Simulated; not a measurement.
We consider SnSe (Cmcm, No. 63, 4 atoms in the cell; start mp-2168; a measured phase of this formula has another space group), described by PBE-D3(BJ) (plane waves, PAW).

Settings: plane-wave cutoff 500 eV, 10×10×10 k mesh, Fermi–Dirac smearing 0.05 eV, scalar-relativistic PAW data made under PBE.

Cell (relaxed at this level):

```cif
data_Se4Sn4
_chemical_formula_sum 'Sn4 Se4'
_space_group_name_H-M_alt 'Cmcm'
_space_group_IT_number 63
_space_group_name_Hall '-C 2c 2'
_cell_length_a 4.23024
_cell_length_b 11.57822
_cell_length_c 4.22348
_cell_angle_alpha 90.000
_cell_angle_beta 90.000
_cell_angle_gamma 90.000
loop_
_atom_site_label
_atom_site_type_symbol
_atom_site_symmetry_multiplicity
_atom_site_Wyckoff_symbol
_atom_site_fract_x
_atom_site_fract_y
_atom_site_fract_z
_atom_site_occupancy
Sn1 Sn 4 c 0.00000 0.12276 0.25000 1
Se1 Se 4 c 0.00000 0.35872 0.25000 1
```
(The calculation used a cell of 4 atoms; values per cell refer to that cell.)

Question: What does this level give for the band gap?

Answer: 
- band gap: 0.26 eV (on the SCF k mesh)

Note: a distance lies near a switch of the dispersion term, which can move the cell; the relaxation could not lower the start's symmetry, so the cell can be a saddle point above a distorted one.

Spin–orbit coupling is not included.

Static lattice: no zero-point or thermal effects.

The result took around 4 core-minutes (rough).

A start named mp-… is a Materials Project structure, which need not be a measured phase.
